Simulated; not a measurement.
**Hypothetical diamond Ca, thickness series**

The reference is Ca in the diamond structure (space group Fd-3m, No. 227; a hypothetical phase, not in the database extracts checked).

```xyz
2
Lattice="0.0000 4.2163 4.2163 4.2163 0.0000 4.2163 4.2163 4.2163 0.0000" Properties=species:S:1:pos:R:3 pbc="T T T"
Ca     6.3245     6.3245     6.3245
Ca     4.2163     4.2163     4.2163
```

Cartesian axes are those of the cell as printed.

Free-standing slabs (2 atom(s) a layer) normal to [110] with 15 Å of vacuum; in-plane cell held at bulk.

Level of theory: PBEsol/PAW, no spin-orbit coupling.

Notes on the quantities. excess energy per area of both faces: slab less bulk energy over the cell's area; not simply twice a surface energy here, as the atoms were relaxed and the slabs expanded along the normal throughout, so that their interior is no longer bulk diamond; uncertain by up to 0.04 J/m²; layer's space group: with vacuum; band gap: slabs were run on an 8×6×1 k-mesh with 0.05 eV smearing, too coarse to tell a gap of 0.05 eV from a metal.

```json
[
 {"case": "base", "excess energy per area of both faces": "–", "band gap": "zero", "layer's space group": "–", "thickness between the outermost nuclei": "–"},
 {"case": "1 layer", "excess energy per area of both faces": "–", "band gap": "0.05 eV", "layer's space group": "Pmma (No. 51)", "thickness between the outermost nuclei": "–"},
 {"case": "2 layers", "excess energy per area of both faces": "0.28 J/m²", "band gap": "zero", "layer's space group": "Pmna (No. 53)", "thickness between the outermost nuclei": "3.31 Å"},
 {"case": "3 layers", "excess energy per area of both faces": "[?]", "band gap": "zero", "layer's space group": "Pmma (No. 51)", "thickness between the outermost nuclei": "6.59 Å"},
 {"case": "4 layers", "excess energy per area of both faces": "0.26 J/m²", "band gap": "zero", "layer's space group": "Pmna (No. 53)", "thickness between the outermost nuclei": "10.08 Å"},
 {"case": "5 layers", "excess energy per area of both faces": "[?]", "band gap": "zero", "layer's space group": "Pmma (No. 51)", "thickness between the outermost nuclei": "13.53 Å"},
 {"case": "6 layers", "excess energy per area of both faces": "0.24 J/m²", "band gap": "zero", "layer's space group": "Pmna (No. 53)", "thickness between the outermost nuclei": "16.97 Å"},
 {"case": "7 layers", "excess energy per area of both faces": "0.23 J/m²", "band gap": "zero", "layer's space group": "Pmma (No. 51)", "thickness between the outermost nuclei": "20.46 Å"}
]
```

Q: Complete the table.

A: 
- 3 layers, excess energy per area of both faces: 0.27 J/m²
- 5 layers, excess energy per area of both faces: 0.25 J/m²

Slab and bulk use different k-meshes, which limits the precision of the excess energy. Whether these cells are dynamically stable was not tested.
